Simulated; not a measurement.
```
CELL_PARAMETERS angstrom
      4.60327     0.00000     0.00000
      0.00000     6.51000     0.00000
      0.00000     0.00000    28.04340
ATOMIC_POSITIONS crystal
  Mg 0.00000 0.99879 0.00038
  Te 0.50000 0.24619 0.00092
  Mg 0.50000 0.49854 0.08251
  Te 0.00000 0.74778 0.08227
  Mg 0.00000 0.99770 0.16436
  Te 0.50000 0.24755 0.16441
  Mg 0.50000 0.49770 0.24641
  Te 0.00000 0.74755 0.24636
  Mg 0.00000 0.99854 0.32826
  Te 0.50000 0.24778 0.32850
  Mg 0.50000 0.49879 0.41038
  Te 0.00000 0.74619 0.40985
  Cd 0.00000 0.99825 0.49353
  Te 0.50000 0.25605 0.49336
  Cd 0.50000 0.49876 0.57833
  Te 0.00000 0.75532 0.57839
  Cd 0.00000 0.99934 0.66302
  Te 0.50000 0.25571 0.66307
  Cd 0.50000 0.49934 0.74775
  Te 0.00000 0.75571 0.74769
  Cd 0.00000 0.99876 0.83244
  Te 0.50000 0.25532 0.83238
  Cd 0.50000 0.49825 0.91723
  Te 0.00000 0.75605 0.91740
```

Values marked by level come from PBE (plane waves to 420 eV, PAW); HSE06 (plane waves to 420 eV, PAW). Geometries and values that name no level are of the first. Scalar-relativistic, without spin–orbit coupling; with elements this heavy it can move edges by tenths of an eV. Its k-point mesh 5×4×1, Fermi–Dirac width 0.01 eV. HSE06 ran on meshes of its own (4×3×4); its edges and gaps are taken over the mesh and over extra points off it, mostly where PBE has its edges.

### Question
This cell holds two materials in layers. Name them, and give its gap and band alignment.

### Answer
A (110) superlattice of 6 layers of MgTe and 6 of CdTe (both in the zinc blende type), in-plane lattice that of MgTe; the cell holds Mg6Te12Cd6 (MgTe held in this type, which need not be the stable form). Offsets are the edge of CdTe less that of MgTe.
- strain of bulk CdTe held on this lattice, in plane and along the normal = -1.63 %, then +1.51 %
- PBE gap of the superlattice over the mesh and listed points off it = 1.02 eV
- valence offset, CdTe less MgTe (PBE) = +0.67 eV
- conduction offset, CdTe less MgTe (PBE) = -1.09 eV
- alignment (PBE) = type I (straddling)
- valence offset, CdTe less MgTe (HSE06 edges on the PBE line-up) = +0.72 eV
- conduction offset, CdTe less MgTe (HSE06 edges on the PBE line-up) = -1.03 eV
- alignment (HSE06 edges on the PBE line-up) = type I (straddling)
